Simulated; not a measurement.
The parent structure is Pt in the fcc (Cu type) structure (space group Fm-3m, No. 225; a = 3.972 Å; relaxed with 0.1 eV smearing). Axes: x, y, z lie along the cube axes.

Calculations: PBE, PAW, 420 eV (without spin-orbit coupling).

It is then changed as follows: uniaxial strain ε_zz = −1.50 %, all other strain components held at zero; the atoms relax in the strained cell.

**Question.** Predict the stress tensor and what it implies for the stiffness.

**Answer.** Stress of the strained cell less that of the base (GPa, compression positive):
```
    3.4     0.0     0.0
    0.0     3.4     0.0
    0.0     0.0     4.8
```

Then −Δσ_ii/ε with ε = -0.0150 gives secant stiffness values (nonlinear terms included at this strain): C33 ≈ 321 GPa, C13 ≈ 229 GPa and C23 ≈ 229 GPa.

Stability against distortions was not tested. All final runs are without spin polarisation.
